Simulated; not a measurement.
Base system: TiPbO$_{3}$ in the cubic perovskite structure (space group Pm-3m, No. 221; a = 3.935 Å).

The values are results of r2SCAN, spin-orbit coupling left out, not measurements.

One change was made to it. Results:

| quantity | base | after |
|---|---|---|
| hole mass (principal values) | 0.24, 0.76, 0.76 mₑ | 0.25, 0.77, 0.77 mₑ |
| density | 8.26 g/cm³ | 8.22 g/cm³ |
| band gap | 1.92 eV | 1.93 eV |

Question: What was done to the base?
A. 30 GPa
B. 1.8 GPa
C. 45 GPa
D. −1 GPa

Answer: D, −1 GPa. For comparison, the hole mass in the other runs: 45 GPa gives 0.19, 0.70, 0.70 mₑ; 30 GPa gives 0.20, 0.72, 0.72 mₑ; 1.8 GPa gives 0.24, 0.76, 0.76 mₑ.

With Pb present, leaving out spin-orbit coupling can shift gaps and masses markedly. Effective masses come from finite differences of ±0.01 Å⁻¹. Each relaxation kept the symmetry of its starting cell; stability was not tested. The cell may lie outside the range where this phase exists. Cells without starting moments had no spin polarisation.
